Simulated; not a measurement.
Element substitutions in Sr3SnO

Start from Sr3SnO in the anti-perovskite structure (space group Pm-3m, No. 221; a = 5.092 Å).

Each row replaces one element on all its sites; cell and atoms are relaxed.

Calculations: PBEsol, PAW, 420 eV (no spin-orbit coupling).

| change | shortest interatomic distance | density |
|---|---|---|
| base | 2.546 Å | 5.00 g/cm³ |
| O → Te | … | 3.86 g/cm³ |
| O → S | 2.789 Å | 3.96 g/cm³ |
| Sn → Cr | … | 4.00 g/cm³ |

Question: Some entries are withheld; estimate them.

Answer: 
- O → Te, shortest interatomic distance: 3.013 Å
- Sn → Cr, shortest interatomic distance: 2.579 Å

Stability against distortions was not tested. As relaxed here, Sr3SnTe, Sr3SnS and Sr3CrO are hypothetical phases, not in the database extracts checked. No Hubbard U is applied and the magnetic state is the run's own (Sr3CrO ferromagnetic); small cells can't hold the antiferromagnetic order that many such compounds have, so gaps and moments can be off. Spin-polarised in the final run: Sr3CrO; the other runs are not.
